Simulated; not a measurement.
BiTe (Fm-3m, No. 225, 2 atoms in the cell; start mp-567362; a measured phase of this formula has another space group), treated with PBE (plane waves, PAW).

Settings: plane-wave cutoff 520 eV, 14×14×14 k mesh, Fermi–Dirac smearing 0.05 eV, scalar-relativistic PAW data made under PBE.

Cell (relaxed at this level):

Space group Fm-3m (No. 225); a = 6.504 Å, b = 6.504 Å, c = 6.504 Å, α = 90.00°, β = 90.00°, γ = 90.00°

```json
[
 {"atom": "Bi", "site": "4a", "symmetry": "m-3m", "x": "0.0000", "y": "0.0000", "z": "0.0000"},
 {"atom": "Te", "site": "4b", "symmetry": "m-3m", "x": "0.5000", "y": "0.5000", "z": "0.5000"}
]
```
(The calculation used a cell of 2 atoms; values per cell refer to that cell.)

Problem. Give the computed bulk modulus.

Solution. 
- bulk modulus: 47.0 GPa

The run finds no gap.

Note: the bulk modulus is −V dP/dV from two relaxed cells at ±2 % in volume; the relaxation could not lower the start's symmetry, so the cell can be a saddle point above a distorted one.

Spin–orbit coupling is not included; it can shift volumes and moduli.

The relaxation of the cell alone took around 60 core-seconds (rough).

A start named mp-… is a Materials Project structure, which need not be a measured phase.
